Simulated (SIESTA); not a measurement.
Worked example: self-consistent single point of ZnO (P6_3mc, 4 atoms in the cell) in SIESTA

Method of the run: GGA PBE, numerical atomic orbitals DZP, PseudoDojo PBE standard norm-conserving potentials (rewritten from UPF to PSML) run with SIESTA.

This input was run:

```
# files in the folder: Zn.psml O.psml (PseudoDojo PBE standard)
SystemName  ZnO
SystemLabel siesta

NumberOfAtoms                4
NumberOfSpecies              2
%block ChemicalSpeciesLabel
  1 30 Zn
  2 8 O
%endblock ChemicalSpeciesLabel
LatticeConstant              1.0 Ang
%block LatticeVectors
     3.237350000    0.000000000    0.000000000
    -1.618675000    2.803627000    0.000000000
     0.000000000    0.000000000    5.222060000
%endblock LatticeVectors
AtomicCoordinatesFormat      Bohr
%block AtomicCoordinatesAndAtomicSpecies
     3.058855494    1.766027296    4.939953878  1
    -0.000003059    3.532059890    0.005822275  1
     3.058855494    1.766027296    8.681308508  2
    -0.000003059    3.532059890    3.747176905  2
%endblock AtomicCoordinatesAndAtomicSpecies

XC.functional                GGA
XC.authors                   PBE
PAO.BasisSize                DZP
PAO.EnergyShift              0.01 Ry
MeshCutoff                   300 Ry
%block kgrid.MonkhorstPack
    8   0   0  0.0
    0   8   0  0.0
    0   0   5  0.0
%endblock kgrid.MonkhorstPack
OccupationFunction           FD
ElectronicTemperature        20.0 meV

MaxSCFIterations             150
SCF.Mixer.Method             Pulay
SCF.Mixer.Weight             0.25
SCF.Mixer.History            8
SCF.DM.Tolerance             1.0E-04
Diag.ParallelOverK           true
WriteForces                  true
```

Output, abridged:

```
reinit: Reading from file input.fdf

reinit: System Name: ZnO
reinit: System Label: siesta

coor:   Atomic-coordinates input format  =     Cartesian coordinates
coor:                                            (in Bohr units)

siesta: Atomic coordinates (Bohr) and species
siesta:      3.05886   1.76603   4.93995  1        1
siesta:     -0.00000   3.53206   0.00582  1        2
siesta:      3.05886   1.76603   8.68131  2        3
siesta:     -0.00000   3.53206   3.74718  2        4

siesta: System type = bulk

initatomlists: Number of atoms, orbitals, and projectors:      4    64    62

siesta: ******************** Simulation parameters ****************************
redata: Spin configuration                          = none
redata: Time-Reversal Symmetry                      = T
redata: Number of Atomic Species                    =        2
redata: Mesh Cutoff                                 =   300.0000 Ry
redata: Net charge of the system                    =     0.0000 |e|
redata: Min. number of SCF Iter                     =        0
redata: Max. number of SCF Iter                     =      150
redata: SCF convergence failure will abort job
redata: SCF mix quantity                            = Hamiltonian
redata: Mix DM or H after convergence               =   F
redata: Recompute H after scf cycle                 =   F
redata: Mix DM in first SCF step                    =   T
redata: No kicks to SCF
redata: DM Mixing Weight for Kicks                  =     0.5000
redata: Require Harris convergence for SCF          =   F
redata: Harris energy tolerance for SCF             =     0.000100 eV
redata: Require DM convergence for SCF              =   T
redata: DM tolerance for SCF                        =     0.000100
redata: Require EDM convergence for SCF             =   F
redata: EDM tolerance for SCF                       =     0.001000 eV
redata: Require H convergence for SCF               =   T
redata: Hamiltonian tolerance for SCF               =     0.001000 eV
redata: Require (free) Energy convergence for SCF   =   F
redata: (free) Energy tolerance for SCF             =     0.000100 eV
redata: Using DFT-D3 dispersion                     =   F
redata: Using Saved Data (generic)                  =   F
redata: Method of Calculation                       = Diagonalization
redata: Electronic Temperature                      =   232.0904 K
redata: Number of TDED substeps                     =        3
redata: Dynamics option                             = Single-point calculation
redata: Save all siesta data in one NC              =   F
redata: ***********************************************************************

%block SCF.Mixers
  Pulay
%endblock SCF.Mixers

%block SCF.Mixer.Pulay
  # Mixing method
  method pulay
  variant stable

  # Mixing options
  weight 0.2500
  weight.linear 0.2500
  history 8
%endblock SCF.Mixer.Pulay

DM_history_depth set to one: no extrapolation allowed by default for geometry relaxation
Size of DM history Fstack: 1
Total number of electrons:    52.000000
Total ionic charge:    52.000000

* ProcessorY, Blocksize:    1  65

* Orbital distribution balance (max,min):    64    64

k-point displ. along   1 input, could be:     0.00    0.50
k-point displ. along   2 input, could be:     0.00    0.50
 Kpoints in:          192 . Kpoints trimmed:          168

siesta: k-grid: Number of k-points = 168
siesta: k-points from Monkhorst-Pack grid
siesta: k-cutoff (effective) =    12.949 Ang
siesta: k-point supercell and displacements
siesta: k-grid:     8     0     0      0.000
siesta: k-grid:     0     8     0      0.000
siesta: k-grid:     0     0     5      0.000

diag: Algorithm                                     = D&C
diag: Parallel over k                               =   F
diag: Use parallel 2D distribution                  =   F
diag: Parallel block-size                           = 65
diag: Parallel distribution                         =     1 x     1
diag: Used triangular part                          = Lower
diag: Absolute tolerance                            =  0.100E-15
diag: Orthogonalization factor                      =  0.100E-05
diag: Memory factor                                 =  1.0000

superc: Internal auxiliary supercell:     5 x     5 x     5  =     125
superc: Number of atoms, orbitals, and projectors:    500   8000   7750

                        Single-point calculation

superc: Internal auxiliary supercell:     5 x     5 x     5  =     125
superc: Number of atoms, orbitals, and projectors:    500   8000   7750

outcell: Unit cell vectors (Ang):
        3.237350    0.000000    0.000000
       -1.618675    2.803627    0.000000
        0.000000    0.000000    5.222060

outcell: Cell vector modules (Ang)   :    3.237350    3.237350    5.222060
outcell: Cell angles (23,13,12) (deg):     90.0000     90.0000    120.0000
outcell: Cell volume (Ang**3)        :     47.3971
new_DM -- step:     1
Initializing Density Matrix...

Attempting to read DM from file... Failed...
DM filled with atomic data:

InitMesh: MESH = 30 x 30 x 60 = 54000
InitMesh: Mesh cutoff (required, used) =   300.000   316.449 Ry

stepf: Fermi-Dirac step function

        iscf     Eharris(eV)        E_KS(eV)     FreeEng(eV)     dDmax    Ef(eV) dHmax(eV)
   scf:    1   -12195.664264   -12243.584070   -12243.589004  1.033577  0.228202 27.128429
   scf:    2   -12288.557033   -12272.477524   -12272.477524  0.517951 -2.011494  6.700733
   scf:    3   -12274.056765   -12273.458788   -12273.458788  0.149041 -2.278804  2.230825
   scf:    4   -12272.880666   -12273.311837   -12273.311837  0.195176 -2.862852  3.479837
   scf:    5   -12273.669143   -12273.550100   -12273.550100  0.123298 -2.418651  0.141127
   scf:    6   -12273.550242   -12273.550202   -12273.550202  0.007703 -2.440236  0.118093
   scf:    7   -12273.550370   -12273.550434   -12273.550434  0.006438 -2.480190  0.053943
   scf:    8   -12273.550528   -12273.550497   -12273.550497  0.002039 -2.467882  0.001586
   scf:    9   -12273.550497   -12273.550497   -12273.550497  0.000042 -2.468156  0.000582

SCF Convergence by DM+H criterion
max |DM_out - DM_in|         :     0.0000416761
max |H_out - H_in|      (eV) :     0.0005822757
SCF cycle converged after 9 iterations

Using DM_out to compute the final energy and forces

siesta: E_KS(eV) =           -12273.5505

siesta: E_KS - E_eggbox =    -12273.5505

siesta: Atomic forces (eV/Ang):
     1   -0.000346    0.000200    0.047117
     2    0.000346   -0.000200    0.047117
     3   -0.000243    0.000141   -0.044245
     4    0.000243   -0.000141   -0.044245
   Tot    0.000000    0.000000    0.005744
   Max    0.047117
   Res    0.026388    sqrt( Sum f_i^2 / 3N )
   Max    0.047117    constrained

Stress tensor Voigt[x,y,z,yz,xz,xy] (kbar):        7.76        8.44       12.10        0.00       -0.00        0.59
(Free)E + p*V (eV/cell)   -12273.8296
Target enthalpy (eV/cell)   -12273.5505

siesta: Program's energy decomposition (eV):
siesta: Ebs     =     -1789.818288
siesta: Eions   =     14309.421214
siesta: Ena     =       541.399613
siesta: Ekin    =      5667.359348
siesta: Enl     =     -2778.856232
siesta: Eso     =         0.000000
siesta: Edftu   =         0.000000
siesta: DEna    =        54.461773
siesta: DUscf   =         6.801962
siesta: DUext   =         0.000000
siesta: Ex      =     -1377.188782
siesta: Ec      =       -78.106964
siesta: Exc     =     -1455.295746
siesta: Eharris =    -12273.550497
siesta: Etot    =    -12273.550497
siesta: FreeEng =    -12273.550497

siesta: Atomic forces (eV/Ang):
siesta:      1   -0.000346    0.000200    0.047117
siesta:      2    0.000346   -0.000200    0.047117
siesta:      3   -0.000243    0.000141   -0.044245
siesta:      4    0.000243   -0.000141   -0.044245
siesta: ----------------------------------------
siesta:    Tot    0.000000    0.000000    0.005744

siesta: Stress tensor (static) (eV/Ang**3):
siesta:     0.004846    0.000367   -0.000000
siesta:     0.000367    0.005270    0.000000
siesta:    -0.000000    0.000000    0.007553

siesta: Cell volume =         47.397097 Ang**3

siesta: Pressure (static):
siesta:                Solid            Molecule  Units
siesta:          -0.00006415         -0.00005019  Ry/Bohr**3
siesta:          -0.00588965         -0.00460859  eV/Ang**3
siesta:          -9.43625513         -7.38377517  kBar
```

The run converged in 9 iterations.

The starting cell comes from a database of computed structures (which also holds hypothetical and non-ambient phases and stackings), without a prior relaxation at this level. Values carry the incompleteness of an atom-centred basis.
